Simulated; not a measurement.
A structure of rutile TiO2 (1 0 0) on 3C silicon carbide (0 0 1) (film strained to the substrate, faces as cut) off equilibrium:

```xyz
69
Lattice="9.2914 0.0000 -0.0182 0.0000 3.0971 -0.0098 2.0106 0.6869 27.6325" Properties=species:S:1:pos:R:3 pbc="T T T"
C      6.0559     1.5644     2.0189
C      3.0681     1.5616     1.9823
C      9.2333     1.5598     1.8331
C      6.1715     1.6058     6.3568
C      3.0206     1.5947     6.3654
C      9.2328     1.5942     6.3483
C      4.5736     3.1256     4.2075
C      1.4724     3.1220     4.1344
C      7.7044     3.1261     4.1237
C      6.1547     1.6870    10.7841
C      3.0378     1.6244    10.6753
C      9.3036     1.6104    10.8549
C      4.6201     3.1757     8.5016
C      1.4733     3.1516     8.5489
C      7.7131     3.1789     8.6084
Si     6.1034     3.1174     3.1506
Si     3.0488     3.1152     3.1312
Si     9.2338     3.1146     3.0398
Si     7.5736     1.5345     1.0010
Si     4.5763     1.5540     0.8725
Si     1.5687     1.5435     0.9224
Si     6.1941     3.1621     7.4495
Si     3.0311     3.1488     7.4479
Si     9.2198     3.1490     7.4446
Si     7.7021     1.5821     5.2462
Si     4.5905     1.5839     5.3112
Si     1.4783     1.5776     5.2630
Si     5.7152     3.2644    11.7771
Si     3.2981     3.1832    11.6884
Si     9.4128     3.1540    11.9245
Si     7.7127     1.6349     9.6987
Si     4.6244     1.6359     9.5602
Si     1.4969     1.6062     9.6137
Ti     9.2110     0.6650    16.7433
Ti     4.5589     0.6668    16.8051
Ti     2.2921     2.2979    14.5648
Ti     6.8642     2.0353    14.5952
O      1.7389     0.0397    12.7500
O      6.3644     0.3654    13.3210
O      3.6098     2.2056    17.4926
O      8.3297     2.1939    17.5377
O     10.1936     2.1809    15.6667
O      5.4824     2.1504    15.7349
O      3.2563     0.7088    15.0899
O      7.9240     0.5483    15.2455
Ti     9.1323     0.7641    21.2595
Ti     4.6043     0.7004    21.1987
Ti     2.1915     2.2607    19.0373
Ti     6.9083     2.2273    18.9795
O      1.3661     0.6494    18.0598
O      5.9777     0.6565    18.0452
O      3.7441     2.2287    22.1255
O      8.3234     2.2341    22.2011
O     10.1094     2.2035    20.3168
O      5.5371     2.2232    20.3611
O      3.1964     0.6665    19.8529
O      7.8112     0.6663    19.8521
Ti     9.3793     0.6974    25.6121
Ti     4.4413     0.6996    25.6902
Ti     2.2598     2.2429    23.3439
Ti     6.8445     2.2640    23.5946
O     10.6849     0.6836    22.5334
O      6.0116     0.6886    22.7585
O      3.6787     2.2463    26.9256
O      9.3826     2.2548    27.0186
O     10.2726     2.2419    24.7877
O      5.5344     2.2439    25.1066
O      3.1977     0.6932    24.4152
O      7.8676     0.6856    24.6485
```

Computed with PBE (plane waves to 420 eV, PAW). No spin–orbit coupling; the runs are not spin-polarised. Its k-point mesh 3×7×1, Fermi–Dirac width 0.05 eV.

**Question.** What forces act on the atoms (eV/Å, in the order given), and what is the pressure?

**Answer.** 
```tsv
atom	Fx	Fy	Fz
C1	0.351	-0.005	1.376
C2	-0.162	0.015	1.511
C3	0.041	0.011	0.883
C4	0.072	-0.043	0.111
C5	0.168	-0.026	-0.030
C6	-0.171	-0.021	0.105
C7	0.120	0.028	0.822
C8	-0.037	-0.002	0.822
C9	-0.082	-0.008	0.650
C10	-0.799	0.151	-0.249
C11	0.678	0.106	-0.628
C12	0.368	-0.125	-1.913
C13	-0.026	-0.010	-0.273
C14	0.437	-0.017	-0.508
C15	-0.205	-0.100	-0.470
Si16	-0.017	0.006	-1.591
Si17	-0.052	0.013	-1.675
Si18	0.014	0.002	-1.570
Si19	0.330	0.100	0.953
Si20	-0.203	0.004	-1.196
Si21	-0.540	0.059	1.302
Si22	-0.134	-0.015	0.031
Si23	-0.249	0.047	0.032
Si24	0.313	0.046	0.135
Si25	0.112	0.061	-0.130
Si26	-0.146	0.021	-0.216
Si27	-0.032	0.079	-0.082
Si28	0.487	-0.068	0.148
Si29	-0.743	-0.182	0.061
Si30	-0.835	-0.046	0.872
Si31	0.836	0.004	1.240
Si32	-0.278	0.037	0.912
Si33	-0.806	0.035	1.010
Ti34	0.000	-0.019	0.214
Ti35	-0.088	-0.026	0.427
Ti36	-0.103	-0.009	0.065
Ti37	1.128	0.140	0.002
O38	1.240	-0.011	0.263
O39	-0.570	0.125	-0.405
O40	0.369	-0.042	-0.241
O41	0.130	-0.006	-0.092
O42	0.026	-0.042	-0.087
O43	-0.052	0.013	-0.049
O44	-0.447	0.078	-0.464
O45	-0.498	-0.201	-0.073
Ti46	0.233	-0.004	-0.137
Ti47	-0.011	-0.047	-0.074
Ti48	0.031	-0.024	-0.011
Ti49	0.125	-0.006	0.113
O50	-0.152	0.013	-0.099
O51	-0.176	-0.021	-0.089
O52	-0.162	0.009	0.122
O53	-0.218	0.015	0.155
O54	-0.109	0.017	0.130
O55	0.059	-0.007	-0.017
O56	-0.005	-0.012	0.040
O57	-0.173	0.006	-0.092
Ti58	0.402	-0.005	-0.381
Ti59	0.822	-0.028	-0.028
Ti60	0.037	-0.016	-0.537
Ti61	0.016	-0.042	-0.399
O62	0.198	0.008	0.231
O63	0.263	0.026	0.258
O64	0.059	-0.008	-0.938
O65	-0.116	-0.045	-0.698
O66	-0.469	-0.002	0.370
O67	-0.410	0.026	0.036
O68	0.007	-0.012	0.115
O69	-0.199	-0.001	-0.073
```

Pressure: -1.77 GPa.
